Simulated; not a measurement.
The starting structures come from a database of crystals and need not be the phases stable at ambient conditions.

 Where the default PAW files enter, the runs use the earlier of the program's two default sets.

The decay constant κ of evanescent states in the gap governs leakage through a thin film.

Data:

```
Cs2PtBr6
1.0
    7.64778     0.00000     0.00000
    0.00000     7.64778     0.00000
    3.82389    -3.82389     5.40780
Cs Pt Br
2 1 6
Cartesian
  3.82389   0.00000   2.70390
  7.64778   3.82389   2.70390
  0.00000   0.00000   0.00000
  1.76488   5.88290   0.00000
  5.88290   1.76488   0.00000
  1.76488   1.76488   0.00000
  5.88290   5.88290   0.00000
  3.82389   3.82389   2.91188
  7.64778   0.00000   2.49592
```

Space group of this cell: Fm-3m. The cell is taken as given.

Transport runs along the normal of the first two printed cell vectors, the (001) plane of the conventional cell.

The gap is the functional's own. No spin-orbit coupling. Mid-gap values are interpolated on the energy grid.

Task: Compute, with r2SCAN, the band gap and the smallest decay constant κ at mid-gap.

Result: Gap 1.60 eV on a 6×6×6 mesh; κ = 0.280 1/Å, at (0.500, 0.500) of the in-plane reciprocal vectors. At the zone centre, at the nearest computed energy, the slowest state has κ = 0.31 1/Å.
